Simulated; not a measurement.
Take Al in the fcc (Cu type) structure (space group Fm-3m, No. 225; a = 4.0412 Å; relaxed with 0.1 eV smearing) as the base. Axes: x, y, z lie along the cube axes.

Calculations: plane-wave PAW DFT at the PBE level (unnamed code 420 eV), no spin-orbit coupling.

Now apply this change: a pure shear with ε_xy = ε_yx = 0.0171; the atoms relax in the strained cell.

Predict the stress tensor and what it implies for the stiffness.

Stress of the strained cell less that of the base (GPa, compression positive):
```
    0.1    -1.1     0.0
   -1.1     0.1     0.0
    0.0     0.0     0.1
```

Then −Δσ/γ with γ = 2ε = 0.0342 gives secant stiffness values (nonlinear terms included at this strain): C66 ≈ 32 GPa.

Whether these cells are dynamically stable was not tested.
